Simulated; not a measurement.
Band offset of GaP/GaP0.375As0.625 (0001) on GaP by the potential line-up, from a (0001) superlattice of 6 layers of GaP and 6 of GaP0.375As0.625 (both in the wurtzite type), in-plane lattice that of GaP; the cell holds Ga48P33As15 (GaP held in this type, which need not be the stable form; the alloy is one fixed pattern in a 16-atom cell, repeated, and so ordered). Offsets are the edge of GaP0.375As0.625 less that of GaP.

Values marked by level come from PBE (plane waves to 420 eV, PAW); HSE06 (plane waves to 420 eV, PAW). Geometries and values that name no level are of the first. Spin–orbit coupling is left out; PBE gaps are too small against experiment. Its k-point mesh 5×5×1, Fermi–Dirac width 0.01 eV. HSE06 ran on meshes of its own (6×6×3, 3×3×3); its edges and gaps are taken over the mesh and over extra points off it, mostly where PBE has its edges.

```tsv
quantity (eV)	GaP	GaP0.375As0.625
valence edge over the bulk's mean potential (HSE06)	3.036	2.420
conduction edge over the same (HSE06)	5.113	3.976
```

In the superlattice the mean electrostatic potential energy in GaP0.375As0.625 lies +1.108 eV against that in GaP (PBE).

Problem. Work out the offsets.

Solution. Valence: 2.420 − (3.036) + (+1.108) = +0.492 eV. Conduction: 3.976 − (5.113) + (+1.108) = -0.029 eV. Wurtzite (0001) layers are polar, so internal fields can tilt the potential within them and the two interfaces are unlike; the line-up of mean potentials averages over both. The conduction offset is near zero, and its sign isn't settled by this calculation.
